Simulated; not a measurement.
Worked example: zone-centre phonon calculation of Cu3Rh (P6_3/mmc, 8 atoms in the cell).

Method: LDA (PW92), PAW files made with PBE (plane waves).

```
Cu3Rh
1.0
    5.26481     0.00000     0.00000
   -2.63240     4.55946     0.00000
    0.00000     0.00000     4.25455
Cu Rh
6 2
Direct
  0.32784   0.16392   0.75000
  0.67216   0.83608   0.25000
  0.16392   0.32784   0.25000
  0.83608   0.67216   0.75000
  0.83608   0.16392   0.75000
  0.16392   0.83608   0.25000
  0.66667   0.33333   0.25000
  0.33333   0.66667   0.75000
```

Reference input (self-consistent single point, DFT, PBEsol, plane waves, PAW files made with PBE): kpoints.mp_grid.grid = 5 5 5; hamiltonian.xc = pbesol; hamiltonian.pseudopotentials = {kind: paw} (the program's default PAW files); scf.occupations.method = gaussian; scf.occupations.width = 0.05 eV. This run's input differs from it in these lines:

Input:
```diff
@@ -18,3 +18,3 @@
 hamiltonian:
-  xc: pbesol
+  xc: lda
   pseudopotentials: { paw: { folder: ./paw }, kind: paw }
@@ -22,6 +22,4 @@
   occupations: { method: gaussian, width: 0.05 eV }
-output:
-  forces: true
-  eigenvalues: true
-  stress: true
+phonons:
+  method: dfpt
```

Output, abridged:

```
SCF iter   1: F=—  HF=-51897.211020 eV  |F-HF|=—  |Δ(HF+E_count)|=         —  Δρ=1.97e-1  dr2=3.37e1  ethr=3.10e-3  ⟨swp⟩=4.1  Hψ=10273  notcnv=0  defer=34
all-band conjugate gradients solve this SCF's bands
preconditioner: auto → Kerker (q_TF=auto, 2.902 Å⁻¹)
SCF iter   2: F=—  HF=-51891.943621 eV  |F-HF|=—  |Δ(HF+E_count)|=    5.27e0  Δρ=6.73e-2  dr2=6.50e0  ethr=3.10e-3  ⟨swp⟩=2.0  Hψ=6239  notcnv=0  defer=320
   [... lines left out ...]
SCF iter  10: F=—  HF=-51890.642310 eV  |F-HF|=—  |Δ(HF+E_count)|=   4.53e-6  Δρ=5.70e-6  dr2=3.28e-8  ethr=4.66e-10  ⟨swp⟩=2.1  Hψ=4597  notcnv=0  defer=323
SCF iter  11: F=—  HF=-51890.642310 eV  |F-HF|=—  |Δ(HF+E_count)|=   6.58e-9  Δρ=1.18e-6  dr2=1.21e-9  ethr=2.22e-11  ⟨swp⟩=2.0  Hψ=4774  notcnv=0  defer=323
SCF iter  12: F=—  HF=-51890.642310 eV  |F-HF|=—  |Δ(HF+E_count)|=  8.73e-11  Δρ=3.49e-7  dr2=1.10e-10  ethr=1.00e-12  ⟨swp⟩=2.6  Hψ=5494  notcnv=0  defer=323
SCF iter  13: F=-51890.642310 eV  HF=-51890.642310 eV  |F-HF|=7.28e-12  |Δ(HF+E_count)|=  4.37e-11  Δρ=9.17e-8  dr2=8.64e-12  ethr=1.00e-12  ⟨swp⟩=9.1  Hψ=18260  notcnv=0
SCF 1 converged in 13 iterations: F = -51890.642310 eV  dr2 = 8.64e-12
DFPT response loops at Γ: preconditioner auto → Kerker (q_TF=auto, 2.902 Å⁻¹) (partly filled bands, converged f_vac=0.000) …
WARN: q = [0.0000, 0.0000, 0.0000]: the response loops show signs that the electronic state is unstable, or barely stable, against a charge, spin or orbital …
Free energy (F): -51890.642310 eV
Internal energy: -51890.634223 eV  (E = F + TS)
E sigma→0 (E₀):  -51890.638267 eV
Entropy (-TS):   -0.008087 eV (-1.011 meV/atom)
Fermi energy:    16.368670 eV
   [... lines left out ...]
  ASR residual per site (eV/Å²): 6.55e-5 6.55e-5 8.92e-5 8.92e-5 6.55e-5 6.55e-5 1.05e-3 1.05e-3
  Γ frequencies (cm⁻¹): 0.00 0.00 0.00 69.20 69.20 91.73 91.73 104.66 108.24 131.92 131.92 135.99 135.99 155.59 165.62 170.28 172.73 172.73 178.97 193.63 193.63 212.89 212.89 217.51
  non-analytic LO–TO correction: not included (Born effective charges unavailable; polar crystals: no LO–TO splitting at Γ)
```

The run converged in 13 iterations. 

Summary of the result:
```
Quantity                                                                                                                                                        Result
--------------------------------------------------------  ------------------------------------------------------------------------------------------------------------
Free energy E − TS (on the zero of these files)                                                                                                         -51890.6423 eV
Fermi level (on the code's own zero)                                                                                                                          16.37 eV
Zone-centre frequencies (cm⁻¹; negative means imaginary)  0, 0, 0, 69, 69, 92, 92, 105, 108, 132, 132, 136, 136, 156, 166, 170, 173, 173, 179, 194, 194, 213, 213, 218
```

The starting cell comes from a database of computed structures (which also holds hypothetical and non-ambient phases and stackings), without a prior relaxation at this level. Its lattice was rescaled by a random factor within 2.5 % of one. Spin polarisation is off.

Cost on one core of a shared machine: roughly 3 min.
